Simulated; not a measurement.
Starting structure for a constructed model of the (0001) surface of hcp Zr, a layer of Cu in place of the second plane (bottom of the slab: a bare face, its two planes held).

```yaml
crystal:
  lattice:
    - [3.23249, 0.00000, 0.00000]
    - [-1.61625, 2.79942, 0.00000]
    - [0.00000, 0.00000, 28.50000]
  atoms:
    - { symbol: Zr, position: [0.66667, 0.33333, 0.28230] }
    - { symbol: Zr, position: [0.33333, 0.66667, 0.37300] }
    - { symbol: Zr, position: [0.66667, 0.33333, 0.46370] }
    - { symbol: Zr, position: [0.33333, 0.66667, 0.55440] }
    - { symbol: Cu, position: [0.66667, 0.33333, 0.63605] }
    - { symbol: Zr, position: [0.33333, 0.66667, 0.71770] }
```

Method: PBE (plane waves to 420 eV, PAW).

Slab: 6 atoms, 12.4 Å thick at the start; k 13x13x1, smearing 0.1 eV, dipole-corrected; 2 atoms held, the rest relaxed; symmetry of the start imposed; no spin, no spin-orbit, no U. Held atoms (counted from 1): 1, 2.

Q: Which atoms move most when this structure relaxes, how far, and what energy is gained?

A: the energy falls by 0.17 eV. It is one candidate, not shown to be the stable structure of the face. Moves over a fifth of the largest (Å, atoms counted from 1):

```
atom    Δx    Δy     Δz
----  ----  ----  -----
Zr6   0.00  0.00  -0.44
Cu5   0.00  0.00  -0.18
```

Path of the relaxation:

| step | E − E_final (eV) | largest force component (eV/Å) |
|---|---|---|
| 1 | 0.167 | 0.704 |
| 2 | 0.027 | 0.277 |
| 3 | 0.002 | 0.037 |
| 4 | 0.000 | 0.014 |
